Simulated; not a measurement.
**Refining one setting for Rb3Nb2Br9 (P6_3/mmc, 28 atoms in the cell)**

```yaml
crystal:
  lattice:
    - [7.67273, 0.00000, 0.00000]
    - [-3.83637, 6.64478, 0.00000]
    - [0.00000, 0.00000, 18.17306]
  atoms:
    - { symbol: Rb, position: [0.33333, 0.66667, 0.06887] }
    - { symbol: Rb, position: [0.66667, 0.33333, 0.56887] }
    - { symbol: Rb, position: [0.33333, 0.66667, 0.43113] }
    - { symbol: Rb, position: [0.66667, 0.33333, 0.93113] }
    - { symbol: Br, position: [0.82878, 0.65756, 0.09188] }
    - { symbol: Br, position: [0.17122, 0.82878, 0.59188] }
    - { symbol: Br, position: [0.34244, 0.17122, 0.09188] }
    - { symbol: Br, position: [0.17122, 0.34244, 0.59188] }
    - { symbol: Br, position: [0.82878, 0.17122, 0.09188] }
    - { symbol: Br, position: [0.65756, 0.82878, 0.59188] }
    - { symbol: Br, position: [0.34244, 0.17122, 0.40812] }
    - { symbol: Br, position: [0.17122, 0.82878, 0.90812] }
    - { symbol: Br, position: [0.82878, 0.65756, 0.40812] }
    - { symbol: Br, position: [0.65756, 0.82878, 0.90812] }
    - { symbol: Br, position: [0.82878, 0.17122, 0.40812] }
    - { symbol: Br, position: [0.17122, 0.34244, 0.90812] }
    - { symbol: Rb, position: [0.00000, 0.00000, 0.25000] }
    - { symbol: Rb, position: [0.00000, 0.00000, 0.75000] }
    - { symbol: Br, position: [0.49404, 0.98808, 0.25000] }
    - { symbol: Br, position: [0.50596, 0.49404, 0.75000] }
    - { symbol: Br, position: [0.01192, 0.50596, 0.25000] }
    - { symbol: Br, position: [0.50596, 0.01192, 0.75000] }
    - { symbol: Br, position: [0.49404, 0.50596, 0.25000] }
    - { symbol: Br, position: [0.98808, 0.49404, 0.75000] }
    - { symbol: Nb, position: [0.33333, 0.66667, 0.82625] }
    - { symbol: Nb, position: [0.66667, 0.33333, 0.32625] }
    - { symbol: Nb, position: [0.33333, 0.66667, 0.67375] }
    - { symbol: Nb, position: [0.66667, 0.33333, 0.17375] }
```

Method: PBEsol, default PAW files made with PBE (plane waves).

The starting cell comes from a database of published, mostly measured structures (it also holds non-ambient and calculated ones), without a prior relaxation at this level. Its lattice was rescaled by a random factor within 2.5 % of one. Spin polarisation is off, so any moments on the Nb(III) ions (two d electrons each) are left out. The program's pressure includes its estimate of the finite-basis (Pulay) stress.

Held fixed: basis.ecutwfc = 420 eV; hamiltonian.xc = pbesol; hamiltonian.pseudopotentials = {kind: paw} (the program's default PAW files); scf.occupations.method = fermi_dirac; scf.occupations.width = 0.136 eV.

ΔF is the free energy per atom less that of the last row (10 10 4).

The series runs over kpoints.mp_grid.grid = 1 1 1; 2 2 1; 3 3 1; 4 4 2; 5 5 2; 6 6 2; 7 7 3; 8 8 3; 10 10 4.

Problem. From which setting on does the pressure stay within 0.2 GPa of the last one?

Solution. From kpoints.mp_grid.grid = 2 2 1 on; the one before it is off by 1.4 GPa. The value it settles on is -1.7 GPa at this level of theory and with the other settings as held.

Problem. From which setting on does the largest force stay within 0.02 eV/Å of the last one?

Solution. From kpoints.mp_grid.grid = 2 2 1 on; the one before it is off by 0.15 eV/Å. The value it settles on is 0.440 eV/Å at this level of theory and with the other settings as held.

| kpoints.mp_grid.grid | ΔF (meV/atom) | pressure (GPa) | largest force (eV/Å) | k-points | iterations |
|---|---|---|---|---|---|
| 1 1 1 | 125.1 | -0.20 | 0.586 | 1 | 9 |
| 2 2 1 | -1.11 | -1.69 | 0.446 | 2 | 9 |
| 3 3 1 | -0.11 | -1.66 | 0.446 | 3 | 9 |
| 4 4 2 | 0.02 | -1.65 | 0.440 | 8 | 9 |
| 5 5 2 | 0.00 | -1.65 | 0.440 | 10 | 9 |
| 6 6 2 | 0.00 | -1.65 | 0.440 | 14 | 9 |
| 7 7 3 | 0.00 | -1.65 | 0.440 | 16 | 9 |
| 8 8 3 | 0.00 | -1.65 | 0.440 | 20 | 9 |
| 10 10 4 | 0.00 | -1.65 | 0.440 | 42 | 8 |

Left out of this page: 1 run of the series stopped by limits of time or memory.

Keys are those of the program.
